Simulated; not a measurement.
Step 1 of the relaxation of Zn on the Ga site in zinc-blende GaP, charge −1: positions (Å) and forces (eV/Å). Level of theory: PBE, PAW (plane waves to 420 eV). 2×2×2 shifted k-points, no spin polarisation. The relaxation began from host sites, with small random moves. Other starts of this defect can end lower.

```
64
Lattice="11.0145 0.0000 0.0000 0.0000 0.0000 -11.0145 0.0000 11.0145 0.0000" Properties=species:S:1:pos:R:3:forces:R:3 pbc="T T T"
Zn    -0.0464     0.0366     0.0105    0.2894   -0.0837    0.1132
Ga     0.0153     2.6990    -2.7731   -0.2030    0.6730    0.2328
Ga     2.8077     2.7626     0.0244   -0.6697   -0.1821   -0.1095
Ga     2.7042    -0.0295    -2.7707    0.0529   -0.1372    0.5090
P      1.3724     4.1314    -1.3690    0.2207   -0.1427   -0.1569
P      1.3732     1.3850    -4.1301    0.2424   -0.2105   -0.3226
P      4.1372     1.3824    -1.3745   -0.1758   -0.1821   -0.2320
P      4.1319     4.1249    -4.1374   -0.0041    0.0677    0.0522
Ga    -0.0042     5.5028     0.0065    0.0963    0.0675   -0.1164
Ga    -0.0554     8.2773    -2.7373    0.7791   -0.0452    0.1373
Ga     2.8062     8.2876    -0.0112   -0.6504   -0.1420   -0.1472
Ga     2.7578     5.5113    -2.7605   -0.2510   -0.0246    0.1013
P      1.3374     9.6324    -1.3319    0.1591    0.0850   -0.2457
P      1.3695     6.8892    -4.1316   -0.1441    0.0317    0.0668
P      4.1292     6.8753    -1.3754    0.1959    0.0243   -0.0347
P      4.1281     9.6315    -4.1244    0.0324    0.0561   -0.1078
Ga     0.0043    -0.0077    -5.5054   -0.0484    0.1931   -0.0801
Ga    -0.0391     2.7975    -8.2729    0.6240   -0.4809    0.1703
Ga     2.7583     2.7613    -5.5079   -0.0975   -0.1168   -0.0800
Ga     2.7634     0.0300    -8.2099   -0.5608    0.1213   -0.7430
P      1.3785     4.1220    -6.8814   -0.0771    0.2164    0.0047
P      1.3598     1.4341    -9.6427    0.1887   -0.4028    0.2154
P      4.1278     1.3701    -6.8894    0.2907    0.1925    0.3701
P      4.1246     4.1311    -9.6445    0.3453    0.2082    0.2220
Ga    -0.0065     5.5015    -5.5051    0.1078    0.0762   -0.0535
Ga     0.0173     8.3050    -8.2978   -0.1333   -0.5019    0.4225
Ga     2.7534     8.2520    -5.5062   -0.0798    0.0325    0.0313
Ga     2.7559     5.5082    -8.2696   -0.1687   -0.0497    0.0795
P      1.3715     9.6428    -6.8789    0.1889   -0.0496    0.0443
P      1.3700     6.8802    -9.6332    0.2921    0.1465   -0.1454
P      4.1310     6.8861    -6.8928   -0.0243   -0.0890    0.0855
P      4.1281     9.6412    -9.6298    0.1131    0.2032    0.2191
Ga     5.5028     0.0078     0.0005    0.0285    0.0102    0.0067
Ga     5.4994     2.7577    -2.7554    0.1797   -0.0566    0.1372
Ga     8.2967     2.7574     0.0480   -0.0857   -0.1958   -0.7964
Ga     8.2654    -0.0145    -2.8117    0.2258    0.4485    0.7641
P      6.8911     4.1359    -1.3751   -0.0356   -0.1004    0.2058
P      6.8840     1.3706    -4.1239   -0.1720    0.0872   -0.2535
P      9.6870     1.4073    -1.3924   -0.8139   -0.4213    0.0837
P      9.6445     4.1341    -4.1352   -0.0208   -0.1238    0.0987
Ga     5.5029     5.5072     0.0079    0.1244    0.0071   -0.0693
Ga     5.5134     8.2636    -2.7476   -0.0904   -0.0685    0.0602
Ga     8.2014     8.2653    -0.0067    0.7315   -0.0664    0.2745
Ga     8.2572     5.5122    -2.7471    0.1279   -0.1424   -0.0375
P      6.8857     9.6374    -1.3680   -0.0781    0.2480   -0.2942
P      6.8819     6.8788    -4.1235   -0.0438    0.0512   -0.0566
P      9.6386     6.8782    -1.3836   -0.3467    0.0129    0.2365
P      9.6464     9.6358    -4.1318   -0.1707   -0.0811   -0.2726
Ga     5.5053    -0.0086    -5.5088    0.0511    0.0135    0.0195
Ga     5.4997     2.7564    -8.2569    0.0391    0.0361   -0.0284
Ga     8.2674     2.7494    -5.5118   -0.0177    0.0410    0.1046
Ga     8.2572    -0.0291    -8.3133    0.3632   -0.1319    0.2656
P      6.8825     4.1393    -6.8834    0.0095   -0.1376   -0.0364
P      6.8884     1.3836    -9.6337   -0.0801   -0.0318   -0.0391
P      9.6367     1.3856    -6.8822   -0.1167   -0.2151   -0.1992
P      9.6402     4.1313    -9.6291   -0.1638    0.4058   -0.0082
Ga     5.5043     5.4991    -5.5096    0.0106    0.1274   -0.0039
Ga     5.5030     8.2596    -8.2531    0.0883    0.0476   -0.0857
Ga     8.2563     8.2533    -5.5057    0.0312    0.0074   -0.0403
Ga     8.2698     5.5064    -8.2604   -0.0207    0.1327    0.0479
P      6.8885     9.6310    -6.8882   -0.0795    0.1090    0.0636
P      6.8875     6.8869    -9.6299   -0.2270   -0.1719   -0.0032
P      9.6325     6.8875    -6.8776    0.2705    0.0641   -0.1467
P      9.6732     9.5896    -9.6331   -0.6491    0.5405   -0.4999
```

The cell's energy here lies 0.41 eV above the relaxed end, reached after 4 steps.
